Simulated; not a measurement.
A junction of GaP and GaAs (wurtzite type) with the (10-10) plane, the lattice of GaP, plain interfaces has a valence offset of +0.65 eV and a conduction offset of -0.60 eV (GaAs less GaP; cell of 4/4 layers).

Plane-wave PAW runs of the program at 420 eV without spin–orbit coupling: superlattices relaxed at PBE give the line-up of the potential, and HSE06 the edges of the strained bulks, on coarser meshes and at the points of PBE's edges. Conduction edges are the lowest valleys, and lattices are PBE's, which mostly lie over measured ones. Materials are held in the type named, stable or not, and perovskites are cubic and untilted by symmetry.

The pair is picked from cases where an offset moves by 0.05 eV or more; larger jumps than 0.2 eV per 1 % of strain, or 0.6 eV, are left out as doubtful line-ups.

**Question.** How do they change on going to the (11-20) plane (cell of 7/7 layers)?

**Answer.** The valence offset moves by -0.08 eV to +0.57 eV, and the conduction offset moves by -0.05 eV to -0.65 eV.
